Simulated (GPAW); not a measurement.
Band structure of FeS₂ (Pnnm, 6 atoms in the cell).

```
CELL_PARAMETERS angstrom
      4.50572     0.00000     0.00000
      0.00000     5.49421     0.00000
      0.00000     0.00000     3.43884
ATOMIC_POSITIONS crystal
  Fe 0.50000 0.50000 0.50000
  Fe 0.00000 0.00000 0.00000
  S  0.29959 0.87818 0.50000
  S  0.70041 0.12182 0.50000
  S  0.79959 0.62182 0.00000
  S  0.20041 0.37818 0.00000
```

Computed with PBE, GPAW PAW datasets PBE (gpaw-data 1.0.1) (plane waves; GPAW).

Settings: mode = pw; ecut = 800 eV; xc = PBE; kpts = 4 3 5; mesh shift (steps) = 0 0 0; occupations.name = fermi-dirac; occupations.width = 0 eV; nbands = -6; convergence.bands = -4; symmetry.symmorphic = false; symmetry.tolerance = 0.0005; maxiter = 150; bandpath_npoints = 40.

The starting cell comes from a database of computed structures (which also holds hypothetical and non-ambient phases and stackings), without a prior relaxation at this level. Its lattice was rescaled by a random factor within 2.5 % of one.

Task: Predict the gap along the standard path and the places of the band edges.

Result: The gap along the path is 0.78 eV, from a point between Z and U to U; the smallest direct gap on it is 1.04 eV.

Levels in eV from the top of the valence band on the SCF mesh, bands 17 to 24:
```
point     17     18     19     20    21    22    23    24
-----  -----  -----  -----  -----  ----  ----  ----  ----
Γ      -0.85  -0.66  -0.62  -0.45  1.20  1.33  2.62  2.92
X      -0.80  -0.80  -0.32  -0.32  1.36  1.36  1.59  1.59
S      -0.67  -0.67  -0.26  -0.26  1.43  1.43  1.89  1.89
Y      -0.58  -0.58  -0.07  -0.07  1.67  1.67  1.85  1.85
Z      -0.73  -0.73  -0.28  -0.28  1.10  1.10  2.29  2.29
U      -1.24  -1.24  -0.29  -0.29  0.78  0.78  2.08  2.08
R      -0.52  -0.52  -0.28  -0.28  1.61  1.61  1.93  1.93
T      -0.98  -0.98  -0.77  -0.77  1.25  1.25  1.83  1.83
```
